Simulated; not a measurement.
For PdSb (P6₃/mmc, No. 194, 4 atoms in the cell; start mp-1769), LDA (plane waves, PAW) gives:

lattice parameter a: 4.056 Å
c axis length: 5.526 Å
bulk modulus: 131 GPa
cohesive energy: 4.82 eV/atom

Q: What does r²SCAN (plane waves, PAW) give for the same quantities?

A: 
- lattice constant a: 4.110 Å (rises by 1.3 %)
- lattice parameter c: 5.641 Å (grows by 2.1 %)
- bulk modulus: 115 GPa (shrinks by 12 %)
- cohesive energy: 3.75 eV/atom (falls by 1.07 eV/atom)

Changes are worked out from the printed values.

Unless a cell is named, each level is at its own relaxed cell (LDA 19.69, r²SCAN 20.63 Å³/atom).

Levels without +SOC leave out spin–orbit coupling, which shifts energies and cells of such heavy elements.

The crystal itself was run without spin with LDA, r²SCAN; a magnetic state was not tried in these runs.

Caveats: the bulk modulus is −V dP/dV from two relaxed cells at ±2 % in volume (LDA, r²SCAN); the relaxation could not lower the start's symmetry, so the cell can be a saddle point above a distorted one (LDA, r²SCAN). The program's density-functional and Hartree–Fock values are scalar-relativistic unless marked +SOC, with PAW data made under PBE.

A start named mp-… is a Materials Project structure, which need not be a measured phase.
